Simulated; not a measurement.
## What strain tensor (xx, yy, zz, yz, xz, xy) = (+1.13, +2.45, +0.38, +1.77, +0.30, −0.91) % does to TiN

Start from TiN in the rock salt structure (space group Fm-3m, No. 225; a = 4.2476 Å; relaxed with 0.1 eV smearing). Axes: x, y, z lie along the cube axes.

The change: the symmetric strain tensor [0.0113 -0.0091 0.0030; -0.0091 0.0245 0.0176; 0.0030 0.0176 0.0038]; the atoms relax in the strained cell.

Method: PBE, PAW, cutoff 420 eV, no spin-orbit coupling. Settings: 23×23×23 k-points, 0.1 eV Fermi–Dirac smearing.

```tsv
quantity	base	changed	shift
volume per atom	9.58 Å³	9.96 Å³	+0.38 Å³
shortest interatomic distance	4.013 bohr	4.029 bohr	+0.016 bohr
energy relative to the base (free energy F)	0 meV/atom	+22 meV/atom	+22 meV/atom
pressure (mean of the normal stresses, compression positive)	0.0 GPa	-9.7 GPa	-9.7 GPa
band gap	zero	zero	–
stress (xx, yy, zz, yz, xz, xy; compression positive)	–	(-9.3, -13.5, -6.2, -5.4, -0.9, 2.7) GPa	–
```

Cost of the whole job for the changed cell (relaxation, final SCF and bands): roughly 3 core-minutes.

Stability against distortions was not tested. The base started in Pnma and relaxed to Fm-3m at this level. All final runs are without spin polarisation. An odd electron count without spin: TiN.
